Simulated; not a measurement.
Starting structure for a constructed model of the (111) surface of fcc Al, a pseudomorphic layer of Re in the other hollow (bottom of the slab: a bare face, its two planes held).

```
CELL_PARAMETERS angstrom
      2.85810     0.00000     0.00000
     -1.42905     2.47518     0.00000
      0.00000     0.00000    30.00000
ATOMIC_POSITIONS crystal
  Al 0.33333 0.66667 0.26701
  Al 0.66667 0.33333 0.34479
  Al 0.00000 0.00000 0.42258
  Al 0.33333 0.66667 0.50037
  Al 0.66667 0.33333 0.57816
  Al 0.00000 0.00000 0.65595
  Re 0.66667 0.33333 0.73299
```

Computed with PBE (plane waves to 420 eV, PAW).

Set-up: 7 atoms, 14.0 Å thick at the start with caps and adatoms (thin: gaps and levels are the slab's own); mesh 15x15x1; 0.1 eV smearing; dipole correction on; 2 atoms held, the rest relaxed; start symmetry kept, larger cells not searched; no spin, no spin-orbit, no U. Held atoms (counted from 1): 1, 2.

**Question.** Which atoms move most when this structure relaxes, how far, and what energy is gained?

**Answer.** the energy falls by 0.18 eV. In PBE it lies 0.11 eV a 1x1 cell over the lowest computed structure of the same composition (a pseudomorphic layer of Re in the host's stacking). Moves over a fifth of the largest (Å, atoms counted from 1):

```json
[
 {"atom": "Re7", "Δx": "0.00", "Δy": "0.00", "Δz": "-0.22"}
]
```

Path of the relaxation:

```tsv
step	E − E_final (eV)	largest force component (eV/Å)
1	0.180	1.261
2	0.028	0.723
3	0.003	0.117
4	0.000	0.063
5	0.000	0.003
```
